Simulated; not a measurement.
ZnSnO$_{3}$ (space group R3c, No. 161)

```yaml
crystal:
  lattice:
    - [2.67093, 1.54206, 4.73637]
    - [-2.67093, 1.54206, 4.73637]
    - [0.00000, -3.08412, 4.73637]
  atoms:
    - { symbol: Zn, position: [0.29384, 0.29384, 0.29384] }
    - { symbol: Zn, position: [0.79384, 0.79384, 0.79384] }
    - { symbol: Sn, position: [0.01219, 0.01219, 0.01219] }
    - { symbol: Sn, position: [0.51219, 0.51219, 0.51219] }
    - { symbol: O, position: [0.72364, 0.11706, 0.40357] }
    - { symbol: O, position: [0.40357, 0.72364, 0.11706] }
    - { symbol: O, position: [0.11706, 0.40357, 0.72364] }
    - { symbol: O, position: [0.90357, 0.61706, 0.22364] }
    - { symbol: O, position: [0.22364, 0.90357, 0.61706] }
    - { symbol: O, position: [0.61706, 0.22364, 0.90357] }
```

All numbers come from PBE (PAW, no spin-orbit coupling), earlier PAW set. Γ-centred 8×8×8 mesh, Fermi–Dirac width 0.05 eV.

| Quantity | Result |
|---|---|
| Volume per atom | 11.70 Å³ |
| Density | 6.59 g/cm³ |
| Band gap | 1.10 eV, direct at Γ |
| Lowest conduction-band minima above the VBM | Γ 1.10 eV |
| Total energy | -2209.142 eV/atom (σ→0; compares only within this code and set-up) |

Stability against distortions was not tested.
